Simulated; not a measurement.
Start from BeTe in the zinc blende structure (space group F-43m, No. 216; a = 5.664 Å). Axes: x, y, z lie along the cube axes.

The values are results of PBE (PAW, no SOC), not measurements.

Base values:

```
Item        Result
--------  --------
Pressure  0.01 GPa
```

The change: tensile biaxial strain of 1.00 % in the plane normal to [001], as in epitaxy on a mismatched substrate; the out-of-plane cell vector and the atoms relax.

**Question.** What happens to the out-of-plane strain?

**Answer.** The out-of-plane strain is -0.75 %.

**Question.** How does this affect the pressure?

**Answer.** The pressure (mean of the normal stresses, compression positive) shrinks by 0.68 GPa, from 0.01 GPa to -0.67 GPa.

No phonon test of stability was made.
